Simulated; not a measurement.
Zr_Al in corundum (start: the Al site; 120-site cell, 2×2×2 Γ-centred sampling), Al-rich (Δμ(Al) = 0.00 eV, Δμ(Zr) = -1.95 eV, bounded by ZrAl3 (I4/mmm); only phases computed here count, gases as isolated molecules at 0 K). Level of theory: PBE, PAW (plane waves to 420 eV). In charge state +1 (not spin-polarised) the formation energy is -0.042 eV with the Fermi level at the valence-band maximum; take the Fermi level 3.20 eV above it, where this charge is the stable one. The crystal has 4.57 × 10^22 Al sites per cm³.

Q: Estimate the equilibrium concentration at 1300 K in the dilute limit, leaving out vibrational entropy and degeneracy.

A: E_f = -0.04 + (+1)(3.2) = 3.16 eV; kT = 0.1120 eV; c = N exp(−E_f / kT) = 4.57 × 10^22 × exp(−28.2) ≈ 3 × 10^10 cm^-3. An error of 0.2 eV in E_f moves this by a factor of 6.
